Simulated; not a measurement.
Base system: WS2 in the 2H-MoS2 type structure (space group P6_3/mmc, No. 194; a = 3.1700 Å, c = 12.4918 Å; layered, stacked along the Cartesian z axis). Axes: x lies along a and z along c of the hexagonal cell.

Method: Kohn–Sham DFT with the r2SCAN+rVV10 functional, run with PAW and 500 eV plane waves, no SOC.

Strains are applied to the cell and any free atomic positions relax; under biaxial strain the out-of-plane vector relaxes too.

One change was made to it. Results:

| quantity | base | after |
|---|---|---|
| shortest interatomic distance | 2.407 Å | 2.405 Å |
| hole mass | 0.74 mₑ along c, 0.62 mₑ across (at Γ) | 0.75 mₑ along z, 0.62 mₑ across (at Γ) |

Problem. What was done to the base?
A) tensor shear ε_xz = −0.29 %
B) uniaxial strain ε_xx = −1.36 %
C) biaxial strain −4.70 %, plane normal [001], relaxed out of plane
D) tensor shear ε_xz = +1.96 %
E) isotropic strain −1.49 %

Solution. D, tensor shear ε_xz = +1.96 %. For comparison, the hole mass in the other runs: isotropic strain −1.49 % gives 0.72 mₑ along c, 0.65 mₑ across (at Γ); tensor shear ε_xz = −0.29 % gives 0.74 mₑ along z, 0.62 mₑ across (at Γ); uniaxial strain ε_xx = −1.36 % gives 0.61 mₑ along y, 0.71 mₑ across (at Γ); biaxial strain −4.70 %, plane normal [001], relaxed out of plane gives 0.56 mₑ out of plane, 1.4 mₑ in plane (at Γ).

With W present, leaving out spin-orbit coupling can change the band edges. The levels and masses belong to the bands next to the band gap. Masses are band curvatures over ±0.01 Å⁻¹ around the edge. Whether these cells are dynamically stable was not tested.
